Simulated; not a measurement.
Results of r²SCAN (plane waves, PAW) for antifluorite Rb2S.

Run with plane-wave cutoff 560 eV, 8×8×8 k mesh, Fermi–Dirac smearing 0.01 eV, scalar-relativistic PAW data made under PBE.

A third-order Birch–Murnaghan fit to the energies gives V0 = 39.094 Å³/atom, B0 = 17.5 GPa, B′ = 4.5.

```csv
V (Å³/atom),P (GPa)
36.749,1.244
37.531,…
38.313,…
39.095,0.000
39.877,-0.332
40.659,-0.629
41.441,-0.896
```

### Question
Estimate the withheld pressures from this fit; the answers are the runs' own values.

### Answer

- 37.531, P (GPa): 0.783
- 38.313, P (GPa): 0.370

The formula P = (3/2) B0 (x^(7/3) − x^(5/3)) [1 + (3/4)(B′ − 4)(x^(2/3) − 1)] with x = V0/V meets the computed pressures within 0.01 GPa when these rounded values are put in.

Computed values are for the static lattice.
